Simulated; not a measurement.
# Cohesive energy of Nb (bcc but for a slight strain, written in a triclinic cell of 7 atoms; start mp-1104341) at several levels of theory

No measured value is used here.

```
level (code)     value (eV/atom)  cell (Å³/atom)
---------------  ---------------  --------------
LDA                8.51           17.12
PBEsol             7.70           17.51
r²SCAN             6.43           18.02
```

Free atoms are spin-polarised, in the lowest state found; at levels without +SOC their spin–orbit coupling is left out.  LDA, PBEsol, r²SCAN: the run has no spin polarisation, so it can have missed a magnetic state. LDA, PBEsol: the free atom has one d electron shared between two levels of equal energy, so its state may not be the lowest. Each level is taken at its own relaxed cell. Cutoffs differ between the levels. The program's density-functional and Hartree–Fock values are scalar-relativistic unless marked +SOC, with PAW data made under PBE.

A start named mp-… is a Materials Project structure, which need not be a measured phase.

The program is an electronic-structure code.
